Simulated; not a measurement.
In a bare W wire along [110], 47 atoms a period, spin-degenerate bands cross the Fermi level 14 times between Γ and the zone edge.

Level of theory: PBE (plane waves to 420 eV, PAW). Mesh 1×1×14. No spin polarisation, so a magnetic state wasn't tested. Periodic along z alone, with about 11 Å of vacuum beside it. An idealised model, cut from the bulk lattice. Only distortions within the start's symmetry and period were free. Values not marked SOC lack spin–orbit coupling.

### Question
What are the conductance and the two-terminal resistance of a perfect, endless piece?

### Answer
Each crossing on the half of the zone with k > 0 has a partner at −k, so it gives one mode in each direction. Counting spin there are 28 modes, each carrying e²/h = 38.74 μS. G = 28 × 38.74 = 1084.7 μS and R = 1/G = 0.92 kΩ, whatever the length. Scattering by phonons, roughness and contacts can only raise R.
